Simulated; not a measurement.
**MD summary: Si15As near 2090 K**

System: composition Si15As, cell Si60As4, brought to this temperature after a much hotter stage [in the run: it was liquid; mean temperature 2232 K (target 2090 K); density 2.50 g/cm³].

Calculation: PBE (plane waves, PAW).

```yaml
number_of_atoms: 64
time_step: 2.0 fs; target pressure 0 GPa
sampled_time: 6.9 ps (NVE); in preparation the cell's shape was held
plane_wave_cutoff: 420 eV
k-points: one point, (1/4, 1/4, 1/4)
Fermi-Dirac width: 0.180 eV
spin: not polarised; no spin-orbit coupling
```

```yaml
mean_temperature: 2232 ± 5 K
mean_pressure: -0.25 ± 0.08 GPa
volume_per_atom: 20.6 Å³
density: 2.50 g/cm³
first peak of g(As-As): 3.50 Å, height 1.9
first peak of g(As-Si): 2.47 Å, height 1.8
first minimum of g(As-Si): near 3.3 Å
first peak of g(Si-Si): 2.43 Å, height 2.1
first minimum of g(Si-Si): near 3.3 Å
coordination of As (bonds up to As-Si 3.34 Å): 6.2 (6-fold 29 %, 5-fold 23 %, 7-fold 20 %)
coordination of Si (bonds up to As-Si 3.34, Si-Si 3.30 Å): 6.7 (7-fold 29 %, 6-fold 27 %, 8-fold 18 %)
Si-Si-Si angle: mean 98°, spread 33°, most frequent near 56°
As-Si-Si angle: mean 100°, spread 32°, most frequent near 94°
Si-As-Si angle: mean 98°, spread 34°, most frequent near 98°
state: all species diffuse (liquid)
diffusion coefficient of Si (no finite-size correction): 34 × 10⁻⁵ cm²/s (± 2)
mean frequency of the atoms' velocity spectrum (diffusive motion included): 4.7 THz
```

Preparation at the same level, by Langevin dynamics: ease 0.15 ps at 1420 K; melt 0.77 ps at 2839 K, volume free at 4 GPa; cool 0.30 ps from 2839 to 2090 K (2500 K/ps); cool 0.75 ps at 2090 K, volume free; settle 1.77 ps at 2090 K, volume free; hold 0.42 ps at 2090 K. The solute's share, one atom in sixteen, is far above doping levels in devices. Atoms moved only 3.5 Å² (mean square) in the hot stage, but they started on random sites and went on diffusing at the lower temperature, so mixing doesn't rest on that stage alone. On the run's last frame a denser k-mesh moved the forces by 0.094 eV/Å rms, the static pressure by 0.00 GPa and the free energy by 0 meV/atom. This tests the k-mesh alone, on one frame, and not the cutoff or the cell's size. Warnings of the run: stress scf threshold loose, symmetry auto disabled.

The cell is small and the run short, so the averages carry size and sampling errors.
